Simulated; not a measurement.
A geometry from early in the relaxation of the (111) surface of germanium, C on one of 4 atoms under the surface, Cl on every dangling bond (bottom of the slab: built like the top, H on every dangling bond, free).

```
CELL_PARAMETERS angstrom
      8.14587     0.00000     0.00000
     -4.07294     7.05453     0.00000
      0.00000     0.00000    31.00000
ATOMIC_POSITIONS crystal
  Ge 0.50000 0.00000 0.31519
  Ge 0.50000 0.50000 0.31519
  Ge 0.00000 0.00000 0.31519
  Ge 0.00000 0.50000 0.31519
  Ge 0.16667 0.83333 0.34201
  Ge 0.16667 0.33333 0.34201
  Ge 0.66667 0.83333 0.34201
  Ge 0.66667 0.33333 0.34201
  Ge 0.66667 0.83333 0.42247
  Ge 0.66667 0.33333 0.42247
  Ge 0.16667 0.83333 0.42247
  Ge 0.16667 0.33333 0.42247
  Ge 0.33333 0.66667 0.44929
  Ge 0.33333 0.16667 0.44929
  Ge 0.83333 0.66667 0.44929
  Ge 0.83333 0.16667 0.44929
  Ge 0.83333 0.66667 0.52974
  Ge 0.83333 0.16667 0.52974
  Ge 0.33333 0.66667 0.52974
  Ge 0.33333 0.16667 0.52974
  Ge 0.50000 0.50000 0.55656
  Ge 0.50000 0.00000 0.55656
  Ge 0.00000 0.50000 0.55656
  Ge 0.00000 0.00000 0.55656
  C  0.00000 0.50000 0.63702
  Ge 0.00000 0.00000 0.63702
  Ge 0.50000 0.50000 0.63702
  Ge 0.50000 0.00000 0.63702
  Ge 0.66667 0.33333 0.66384
  Ge 0.66667 0.83333 0.66384
  Ge 0.16667 0.33333 0.66384
  Ge 0.16667 0.83333 0.66384
  H  0.50000 0.00000 0.26455
  H  0.50000 0.50000 0.26455
  H  0.00000 0.00000 0.26455
  H  0.00000 0.50000 0.26455
  Cl 0.66667 0.33333 0.73545
  Cl 0.66667 0.83333 0.73545
  Cl 0.16667 0.33333 0.73545
  Cl 0.16667 0.83333 0.73545
```

Set-up: 40 atoms, 14.6 Å thick at the start with caps and adatoms; mesh 4x4x1; 0.025 eV smearing; dipole correction on; one frame; symmetry of the start imposed; no spin (no spin-polarised run to compare, though such a face may carry moments), no spin-orbit, no U.

Question: Which of the free atoms feel forces over three tenths of the largest in PBE run with an electronic-structure code, and what are they? Held atoms (counted from 1): 13, 14, 15, 16, 17, 18, 19, 20.

Answer: 

```json
[
 {"atom": "Ge23", "Fx (eV/Å)": "0.00", "Fy": "0.00", "Fz": "1.95"},
 {"atom": "Ge29", "Fx (eV/Å)": "1.59", "Fy": "0.92", "Fz": "-0.17"},
 {"atom": "Ge31", "Fx (eV/Å)": "-1.59", "Fy": "0.92", "Fz": "-0.17"},
 {"atom": "Ge32", "Fx (eV/Å)": "0.00", "Fy": "-1.83", "Fz": "-0.17"},
 {"atom": "Cl37", "Fx (eV/Å)": "0.01", "Fy": "0.00", "Fz": "-0.70"},
 {"atom": "Cl39", "Fx (eV/Å)": "-0.01", "Fy": "0.00", "Fz": "-0.70"},
 {"atom": "Cl40", "Fx (eV/Å)": "0.00", "Fy": "-0.01", "Fz": "-0.70"},
 {"atom": "Cl38", "Fx (eV/Å)": "0.00", "Fy": "0.00", "Fz": "-0.63"}
]
```
